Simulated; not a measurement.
The slab is beta-cristobalite SiO2(111) with single silanols, 2x2 cell, lowest Si atoms H-capped and held; cell 10.3 x 10.3 Å at 60°; in-plane lattice constant set by hand; about 7 Å thick over the host's atoms, 24 atoms held. All values below come from PBE-D3(BJ) (plane waves to 420 eV, PAW). k mesh 1 x 1 x 1. The slab states were run without spin polarisation. Results hold for this slab, coverage and mesh. Energies are static: no zero-point or thermal part. Each state was relaxed from one prepared geometry.

One HCl a cell is brought to the surface left by an earlier step (HCl replaces an OH group, which becomes water), after H2O has left. Relaxed result near the molecule:

```
atom    x (Å)  y (Å)   z (Å)
------  -----  -----  ------
Si(12)  7.401  4.560   7.577
O(29)   5.929  5.229   7.499
O(36)   7.494  3.185   6.731
O(41)   8.514  5.641   7.135
H(49)   4.990  7.919   9.632
H(53)   3.073  4.679   9.730
Cl(a0)  7.677  4.106   9.583
Cl(c0)  4.877  5.873  10.847
H(c1)   5.885  5.211  10.321
```

Task: What is the adsorption energy against the free HCl and the slab before, and how much of it is dispersion?

Result: -0.41 eV (negative: bound); the D3 term gives -0.17 eV of it. Its closest contacts to the rest of the cell: H(c1)...Cl(a0) 2.23 Å, Cl(c0)...H(49) 2.38 Å, Cl(c0)...H(53) 2.43 Å.

The cristobalite slab is an idealised model of a hydroxylated silica surface, not a relaxed bulk phase.
